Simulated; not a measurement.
**AlCl₃ (C2/m, No. 12)**

All values below come from r²SCAN (PAW).

Run with plane-wave cutoff 560 eV, 8×8×6 k mesh (along the axes of the cell as run), Fermi–Dirac smearing 0.01 eV, scalar-relativistic PAW data made under PBE.

Cell: measured lattice: a = 5.914 Å, b = 10.234 Å, c = 6.148 Å, α = 90.00°, β = 108.25°, γ = 90.00°.

```json
{
  "band_gap": "5.91 eV (indirect)",
  "smallest_direct_gap_on_the_k_points_sampled": "5.98 eV",
  "direct gap at Γ": "6.45 eV"
}
```

Note: cell and atoms aren't relaxed at this level (largest force component 0.14 eV/Å, pressure 1.4 GPa).

Static lattice: no zero-point or thermal effects.

Cost on a shared machine: roughly 2.9 core-minutes.

The program is an electronic-structure code.
